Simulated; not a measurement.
```
CELL_PARAMETERS angstrom
      3.86787     0.00000     0.00004
      3.86787     5.47007    -0.00476
     -1.93349    -0.03373    25.32263
ATOMIC_POSITIONS crystal
  Si 0.34030 0.42949 0.11633
  Si 0.58601 0.67671 0.10202
  Si 0.45583 0.75769 0.00575
  Si 0.47562 0.25283 0.03313
  Si 0.42723 0.41605 0.26343
  Si 0.67536 0.66547 0.25854
  Si 0.38783 0.91457 0.18151
  Si 0.64478 0.16084 0.18811
  Si 0.50229 0.41739 0.41681
  Si 0.75357 0.66269 0.40993
  Si 0.46223 0.91659 0.33481
  Si 0.71546 0.16586 0.33979
  Si 0.73568 0.26930 0.58886
  Si 0.74088 0.75332 0.56532
  Si 0.52348 0.92882 0.48214
  Si 0.78461 0.17414 0.49525
  Ta 0.81431 0.24360 0.69424
  Rh 0.52142 0.00729 0.63546
  Rh 0.03383 0.49329 0.63280
  Rh 0.30879 0.74783 0.69161
  Ta 0.36279 0.74719 0.79839
  Rh 0.08713 0.49584 0.74434
  Rh 0.58758 0.99618 0.74598
  Rh 0.86338 0.24763 0.80075
  Ta 0.91573 0.24959 0.90855
  Rh 0.63786 0.00078 0.85572
  Rh 0.14169 0.49629 0.85435
  Rh 0.41624 0.74803 0.90714
  Rh 0.18649 0.50651 0.96403
  Rh 0.70698 0.98708 0.96680
```

The first 16 atoms are the substrate (Si), the rest the film (Rh3Ta).

Levels used, each named beside its values: PBE (plane waves to 420 eV, PAW); r2SCAN (plane waves to 500 eV, PAW). Geometries and values that name no level are of the first. Scalar-relativistic, without spin–orbit coupling; the runs are not spin-polarised; PBE gaps are too small against experiment. Its k-point mesh 10×6×1, Fermi–Dirac width 0.05 eV.

Task: Describe the bonding at the interfaces and give the barriers.

Result: A periodic stack without vacuum, Rh3Ta (1 1 0) on silicon (1 1 0) (film strained to the substrate, started from cuts of the bulks and a machine-learned relaxation): substrate slab Si16, film Ta3Rh11, surface cells [[0, -1], [1, -1]] and [[1, 0], [1, 1]], film strained by -0.6 and -0.6 %, outermost planes Si/Si and Rh/Rh as cut, which need not be the usual terminations and can put a slab off its formula.
The interface area is 21.2 Å², the period is 25.32 Å and the gaps between the outermost planes at the two interfaces is 1.11 and 0.99 Å. The Rh–Si contacts across the interfaces within 1.22 times the sum of covalent radii comes out as 13, mean 2.47 Å and the Si–Ta contacts across the interfaces within 1.22 times the sum of covalent radii is 1, mean 2.67 Å. The hole barrier (PBE, at the middle of a substrate layer that carries a field) is 0.28 eV, the electron barrier (PBE, at the middle of a substrate layer that carries a field) is 0.33 eV and the hole barrier (r2SCAN on the PBE geometry, at the middle of a substrate layer that carries a field) is 0.38 eV. The electron barrier (r2SCAN on the PBE geometry, at the middle of a substrate layer that carries a field) is 0.42 eV and the slope of the mean potential energy in the substrate is -1.4 MV/cm × e.
